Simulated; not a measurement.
Start from ZrN in the rock salt structure (space group Fm-3m, No. 225).

```cif
data_N4Zr4
_chemical_formula_sum 'N4 Zr4'
_space_group_name_H-M_alt 'Fm-3m'
_space_group_IT_number 225
_space_group_name_Hall '-F 4 2 3'
_cell_length_a 4.59522
_cell_length_b 4.59522
_cell_length_c 4.59522
_cell_angle_alpha 90.000
_cell_angle_beta 90.000
_cell_angle_gamma 90.000
loop_
_atom_site_label
_atom_site_type_symbol
_atom_site_symmetry_multiplicity
_atom_site_Wyckoff_symbol
_atom_site_fract_x
_atom_site_fract_y
_atom_site_fract_z
_atom_site_occupancy
N1 N 4 a 0.00000 0.00000 0.00000 1
Zr1 Zr 4 b 0.50000 0.50000 0.50000 1
```
(The calculation used a cell of 2 atoms; values per cell refer to that cell.)

Levels (PAW, earlier PAW set): PBE (420 eV, spin-orbit coupling left out); r2SCAN (500 eV, spin-orbit coupling left out).

The geometry is relaxed with PBE.

* **PBE pressure**: 0.0 GPa

Q: What does r2SCAN give at this geometry for the pressure?

A: The pressure goes from zero to -1.5 GPa.

Single points use the geometry relaxed with PBE. Their cutoffs differ, which shifts pressures a little. Stability against distortions was not tested. All final runs are without spin polarisation. An odd electron count without spin: ZrN.
